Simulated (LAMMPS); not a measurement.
One test with several potentials: a wire of Si (diamond structure), 30 Å across along [001] of the conventional cell, pulled at 1e+09 /s and 300 K to an engineering strain of 0.35.

Models:
- Si.sw: classical MD, pair style sw, file Si.sw (LAMMPS); Stillinger and Weber,  Phys Rev B, 31, 5262, (1985)
- SiCGe.tersoff-Si(D)-Ge: classical MD, pair style tersoff, file SiCGe.tersoff (SiCGe.tersoff-Si(D)-Ge) (LAMMPS); Tersoff, Phys Rev B, 39, 5566 (1989)
- SiC_1994.tersoff: classical MD, pair style tersoff, file SiC_1994.tersoff (LAMMPS); Tersoff, Phys Rev B, 49, 16349 (1994)
- SiC_Erhart-Albe.tersoff: classical MD, pair style tersoff, file SiC_Erhart-Albe.tersoff (LAMMPS); Erhart and Albe, Phys Rev B, 71, 035211 (2005)

```tsv
potential	Young's modulus	first peak stress	strain there
Si.sw	89 GPa	9.6 GPa	0.13
SiCGe.tersoff-Si(D)-Ge	75 GPa	17 GPa	0.30
SiC_1994.tersoff	76 GPa	16 GPa	0.28
SiC_Erhart-Albe.tersoff	110 GPa	18 GPa	0.22
```

Caution (3 of the 4 rows): the potential's cutoff function between first and second neighbours stiffens stretched bonds, which raises strength and failure strain.
